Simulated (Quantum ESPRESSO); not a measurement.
# Input and output of a self-consistent single point for NaBi (P4/mmm, 2 atoms in the cell) (Quantum ESPRESSO)

Method: PBEsol, SSSP 1.1.2 efficiency (PBE) pseudopotentials (plane waves; Quantum ESPRESSO).

Input as run:

```fortran
&CONTROL
  calculation = 'scf'
  prefix = 'pwscf'
  outdir = './out'
  pseudo_dir = './'
  tprnfor = .true.
  tstress = .true.
/
&SYSTEM
  ibrav = 6
  A = 3.4052000000
  C = 4.8671400000
  nat = 2
  ntyp = 2
  ecutwfc = 40
  ecutrho = 320
  occupations = 'smearing'
  smearing = 'fermi-dirac'
  degauss = 0.0073499
  input_dft = 'pbesol'
/
&ELECTRONS
  conv_thr = 1.0d-10
  mixing_beta = 0.3
/
ATOMIC_SPECIES
Na    22.9898  na_pbe_v1.5.uspp.F.UPF
Bi   208.9804  Bi_pbe_v1.uspp.F.UPF
ATOMIC_POSITIONS {crystal}
Na    0.5000000000    0.5000000000    0.5000000000
Bi    0.0000000000    0.0000000000    0.0000000000
K_POINTS {automatic}
10 10 7  0 0 0
```

Output (repeated stretches shortened):

```
     G-vector sticks info
     --------------------
     sticks:   dense  smooth     PW     G-vecs:    dense   smooth      PW
     Sum        1049     517    169                36741    12969    2277

     bravais-lattice index     =            6
     lattice parameter (alat)  =       6.4349  a.u.
     unit-cell volume          =     380.8515 (a.u.)^3
     number of atoms/cell      =            2
     number of atomic types    =            2
     number of electrons       =        24.00
     number of Kohn-Sham states=           16
     kinetic-energy cutoff     =      40.0000  Ry
     charge density cutoff     =     320.0000  Ry
     scf convergence threshold =      1.0E-10
     mixing beta               =       0.3000
     number of iterations used =            8  plain     mixing
     Exchange-correlation= PBESOL
                           (   1   4  10   8   0   0   0)

     crystal axes: (cart. coord. in units of alat)
               a(1) = (   1.000000   0.000000   0.000000 )
               a(2) = (   0.000000   1.000000   0.000000 )
               a(3) = (   0.000000   0.000000   1.429326 )

     reciprocal axes: (cart. coord. in units 2 pi/alat)
               b(1) = (  1.000000  0.000000  0.000000 )
               b(2) = (  0.000000  1.000000  0.000000 )
               b(3) = (  0.000000  0.000000  0.699631 )

     ./na_pbe_v1.5.uspp.F.UPF
     Pseudo is Ultrasoft, Zval =  9.0
     Using radial grid of  819 points,  5 beta functions with:
     Q(r) pseudized with  8 coefficients,  rinner =    1.250   1.250   1.250
                                                       1.250   1.250

     ./Bi_pbe_v1.uspp.F.UPF
     Pseudo is Ultrasoft + core correction, Zval = 15.0
     Using radial grid of  899 points,  6 beta functions with:
     Q(r) pseudized with  6 coefficients,  rinner =    1.000   1.000   1.000
                                                       1.000   1.000

     atomic species   valence    mass     pseudopotential
     Na                9.00    22.98980     Na( 1.00)
     Bi               15.00   208.98040     Bi( 1.00)

     16 Sym. Ops., with inversion, found

   Cartesian axes

     site n.     atom                  positions (alat units)
         1        Na     tau(   1) = (   0.5000000   0.5000000   0.7146629  )
         2        Bi     tau(   2) = (   0.0000000   0.0000000   0.0000000  )

     number of k points=    84  Fermi-Dirac smearing, width (Ry)=  0.0073
                       cart. coord. in units 2pi/alat
        k(    1) = (   0.0000000   0.0000000   0.0000000), wk =   0.0028571
        k(    2) = (   0.0000000   0.0000000   0.0999472), wk =   0.0057143
        k(    3) = (   0.0000000   0.0000000   0.1998945), wk =   0.0057143
   [... 81 lines left out ...]

     Dense  grid:    36741 G-vectors     FFT dimensions: (  40,  40,  54)

     Smooth grid:    12969 G-vectors     FFT dimensions: (  25,  25,  40)

     Initial potential from superposition of free atoms

     starting charge      22.9937, renormalised to      24.0000

     negative rho (up, down):  4.391E-02 0.000E+00

     Self-consistent Calculation

     iteration #  1     ecut=    40.00 Ry     beta= 0.30
     Davidson diagonalization with overlap
     ethr =  1.00E-02,  avg # of iterations =  6.4

     negative rho (up, down):  4.310E-02 0.000E+00

     total energy              =    -279.98656493 Ry
     estimated scf accuracy    <       0.61681338 Ry

     iteration #  2     ecut=    40.00 Ry     beta= 0.30
     Davidson diagonalization with overlap
     ethr =  2.57E-03,  avg # of iterations =  1.2

     negative rho (up, down):  4.300E-02 0.000E+00

     total energy              =    -279.92857773 Ry
     estimated scf accuracy    <       0.14105416 Ry

     iteration #  3     ecut=    40.00 Ry     beta= 0.30
     Davidson diagonalization with overlap
     ethr =  5.88E-04,  avg # of iterations =  2.3

     negative rho (up, down):  4.373E-02 0.000E+00

     total energy              =    -279.95752793 Ry
     estimated scf accuracy    <       0.00533107 Ry

   [... 6 blocks of this kind left out ...]

     iteration # 10     ecut=    40.00 Ry     beta= 0.30
     Davidson diagonalization with overlap
     ethr =  3.91E-11,  avg # of iterations =  2.0

     negative rho (up, down):  4.395E-02 0.000E+00

     total energy              =    -279.95791818 Ry
     estimated scf accuracy    <          4.4E-10 Ry

     iteration # 11     ecut=    40.00 Ry     beta= 0.30
     Davidson diagonalization with overlap
     ethr =  1.83E-12,  avg # of iterations =  2.9

     negative rho (up, down):  4.395E-02 0.000E+00

     End of self-consistent calculation

          k = 0.0000 0.0000 0.0000 (  1651 PWs)   bands (ev):

   -44.7257 -16.6446 -16.6366 -16.6366 -14.9989 -14.8197 -14.7966 -14.7614
   -14.7614  -4.3518   5.5908   8.0121  10.5555  10.5555  13.7913  14.3590

          k = 0.0000 0.0000 0.0999 (  1647 PWs)   bands (ev):

   -44.7257 -16.6452 -16.6368 -16.6368 -14.9990 -14.8188 -14.7967 -14.7612
   -14.7612  -4.3184   4.8954   9.0478  10.5861  10.5861  13.8668  14.4656

   [... 82 blocks of this kind left out ...]

     the Fermi energy is     7.4561 ev

!    total energy              =    -279.95791819 Ry
     estimated scf accuracy    <          1.5E-11 Ry
     smearing contrib. (-TS)   =      -0.00197247 Ry
     internal energy E=F+TS    =    -279.95594572 Ry

     The total energy is F=E-TS. E is the sum of the following terms:
     one-electron contribution =    -126.39943626 Ry
     hartree contribution      =      73.69450393 Ry
     xc contribution           =     -78.26221097 Ry
     ewald contribution        =    -148.98880242 Ry

     convergence has been achieved in  11 iterations

     negative rho (up, down):  4.395E-02 0.000E+00

     Forces acting on atoms (cartesian axes, Ry/au):

     atom    1 type  1   force =     0.00000000    0.00000000    0.00000000
     atom    2 type  2   force =     0.00000000    0.00000000    0.00000000

     Total force =     0.000000     Total SCF correction =     0.000000

     negative rho (up, down):  4.395E-02 0.000E+00
          total   stress  (Ry/bohr**3)                   (kbar)     P=       -7.25
  -0.00004804   0.00000000   0.00000000           -7.07        0.00        0.00
   0.00000000  -0.00004804   0.00000000            0.00       -7.07        0.00
   0.00000000   0.00000000  -0.00005173            0.00        0.00       -7.61

   JOB DONE.
```

The run converged in 11 iterations.

The starting cell comes from a database of computed structures (which also holds hypothetical and non-ambient phases and stackings), without a prior relaxation at this level.

Cost on one core of a shared machine: roughly 40 s.
